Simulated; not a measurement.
The parent structure is LaB6 (space group Pm-3m, No. 221; a = 4.155 Å). Axes: x, y, z lie along the cube axes.

The values are results of PBE, spin-orbit coupling left out, not measurements.

Base values:

```
Quantity            Value
---------------  --------
Volume per atom  10.25 Å³
```

Now apply this change: uniaxial stress, 3 GPa compression along x, with the cell and atoms free to relax against it.

Question: Predict the new volume per atom and energy relative to the base.

Answer: The volume per atom drops by 0.06 Å³, from 10.25 Å³ to 10.19 Å³; the energy rises by 0.6 meV/atom.

Without a gap, meshes like the base's 11×11×11 leave anisotropic stresses uncertain by several tenths of a GPa, and small strain energies with them. Load acts through the strain it causes; cell and atoms are relaxed under it. Stability under load was not tested beyond the relaxation. The final runs are not spin-polarised. An odd electron count without spin: LaB6.
